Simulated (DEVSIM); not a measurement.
Device: TiN/Si3N4/p-Ge capacitor, at 300 K.

```tsv
layer (left to right)	material	thickness (nm)	Na (cm⁻³)
1	Si3N4	24.0	-
2	Ge	6000	9.9e15
```

Metal gate on the left, work function 4.7 eV. Fixed charge at the semiconductor interface -5.3e11 cm⁻² (in units of +e); no interface traps.

The device is made up for the run: typed textbook-type constants, with dimensions and the other settings drawn at random. Values at 300 K.

| parameter | Si3N4 | Ge |
|---|---|---|
| gap (eV) | 5.1 | 0.664 |
| affinity (eV) | 2.1 | 4 |
| permittivity | 7.5 | 16 |
| Nc (cm⁻³) | - | 1.04e19 |
| Nv (cm⁻³) | - | 6e18 |

Simulated with DEVSIM: 1D Poisson equation in equilibrium, Boltzmann statistics, complete ionisation; no quantum confinement or tunnelling. Metal contacts follow the ideal Schottky-Mott rule: no Fermi-level pinning, no interface dipoles.

Question: Tabulate band edges, carrier densities and field at 1.9 V on the gate.

Answer: Energies count from the Fermi level of the right contact; mesh points crowd at the junctions.

```csv
x (μm),Ec (eV),Ev (eV),n (cm⁻³),p (cm⁻³),field (V/cm)
0.000,0.700,-4.400,< 1e2,< 1e2,510000
0.001653,0.784,-4.316,< 1e2,< 1e2,510000
0.005425,0.975,-4.125,< 1e2,< 1e2,510000
0.01353,1.387,-3.713,< 1e2,< 1e2,510000
0.02125,1.779,-3.321,< 1e2,< 1e2,510000
0.02352,1.894,-3.206,< 1e2,< 1e2,510000
0.02483,0.031,-0.633,3.1e18,1.4e8,140000
0.02960,0.075,-0.589,5.8e17,7.6e8,65000
0.03972,0.122,-0.542,9.2e16,4.7e9,36000
0.06498,0.196,-0.468,5.3e15,8.2e10,26000
0.1280,0.331,-0.333,2.8e13,1.5e13,18000
0.3673,0.495,-0.169,5.0e10,8.8e15,650
0.8829,0.498,-0.166,4.4e10,9.9e15,≈ 0
2.170,0.498,-0.166,4.4e10,9.9e15,≈ 0
4.782,0.498,-0.166,4.4e10,9.9e15,≈ 0
5.527,0.498,-0.166,4.4e10,9.9e15,≈ 0
5.826,0.498,-0.166,4.4e10,9.9e15,≈ 0
5.945,0.498,-0.166,4.4e10,9.9e15,≈ 0
6.001,0.498,-0.166,4.4e10,9.9e15,≈ 0
6.015,0.498,-0.166,4.4e10,9.9e15,≈ 0
6.021,0.498,-0.166,4.4e10,9.9e15,≈ 0
6.024,0.498,-0.166,4.4e10,9.9e15,≈ 0
```
